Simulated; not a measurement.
Start from ZnSe in the zinc blende structure (space group F-43m, No. 216).

```
ZnSe
1.0
    0.00000     2.83273     2.83273
    2.83273     0.00000     2.83273
    2.83273     2.83273     0.00000
Se Zn
1 1
Direct
  0.75000   0.75000   0.75000
  0.00000   0.00000   0.00000
```

Method: plane-wave PAW DFT at the r2SCAN level (unnamed code 500 eV), without spin-orbit coupling.

Its conduction minimum is a single valley at Γ with mass 0.12 mₑ.

Modification: 0.455 electrons added to each cell, a density of 1.0×10^22 cm⁻³, with a uniform compensating background at fixed cell and a 300 K Fermi–Dirac width.

**Question.** Where would a parabolic band put the Fermi level, and where does the calculation put it?

**Answer.** k_F = (3π²n)^(1/3) = 0.667 Å⁻¹, so ħ²k_F²/2m = 14 eV above the band edge at zero temperature. The calculation gives 2.00 eV (to 0.05 eV): the band is strongly non-parabolic or higher valleys fill at this density.

Carriers are added with a uniform compensating background; total energy and stress of such cells depend on the potential's zero and are not compared. Masses are band curvatures over ±0.01 Å⁻¹ around the edge. Relaxations keep the symmetry of their start, so a distortion to a lower symmetry or another phase is not found.
